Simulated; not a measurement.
# TlCl: response to strain

Base system: TlCl in the CsCl type structure (space group Pm-3m, No. 221).

```xyz
2
Lattice="3.9001 0.0000 0.0000 0.0000 3.9001 0.0000 0.0000 0.0000 3.9001" Properties=species:S:1:pos:R:3 pbc="T T T"
Tl     0.0000     0.0000     0.0000
Cl     1.9500     1.9500     1.9500
```

Cartesian axes are those of the cell as printed.

Strains are applied to the cell and any free atomic positions relax; under biaxial strain the out-of-plane vector relaxes too.

Method: PBE/PAW, without spin-orbit coupling.

Notes on the quantities. energy relative to the base: free energy F.

| biaxial strain, plane normal [001], relaxed out of plane (%) | energy relative to the base (meV/atom) |
|---|---|
| 0 | 0.0 |
| 0.5 | 0.2 |
| 1 | 0.8 |
| 1.5 | 1.8 |
| 2 | ? |
| 2.5 | 5.0 |
| 3 | 7.2 |

Task: Fit ΔE = Aε² + Bε³ (ε in %) to the rows shown and predict the withheld row.

Result: Least squares on the printed values gives A = 0.800 and B = -4.2e-18 meV/atom (largest residual 0.0 meV/atom); this predicts 3.2 meV/atom, and the run gives 3.2 meV/atom, in agreement.

No phonon test of stability was made.
